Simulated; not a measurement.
Here is the system:

```xyz
4
Lattice="3.8175 0.0000 0.0000 -1.9087 3.3060 0.0000 0.0000 0.0000 6.2604" Properties=species:S:1:pos:R:3 pbc="T T T"
Zn     0.0000     2.2040     0.0016
Zn     1.9087     1.1020     3.1318
S      0.0000     2.2040     2.3461
S      1.9087     1.1020     5.4763
```

Calculation: PBE with spin-orbit coupling, rigid bands (plane waves, PAW). Condition of this run: hydrostatic pressure of -2 GPa (compression positive) (the target of the relaxation). Cell: cell and atoms relaxed with PBEsol, then loaded as said.

Task: Predict the electron conductivity mass (n e² τ/σ) at 300 K, by direction if it differs.

Result: 0.196 (x), 0.196 (y), 0.170 (z) mₑ.

Task: Predict the hole conductivity mass (n e² τ/σ) at 300 K, by direction if it differs.

Result: 1.08 (x), 1.08 (y), 1.57 (z) mₑ.

Task: And the band gap?

Result: 2.16 eV at this level; semilocal functionals usually fall short of the measured gap.

Rigid bands, one relaxation time for all states, no polarons. Geometry: cell and atoms relaxed with PBEsol.

ZnS under load (space group P6_3mc) is not the form stable at room temperature and pressure; it is a metastable, high-pressure, high- or low-temperature or hypothetical form.
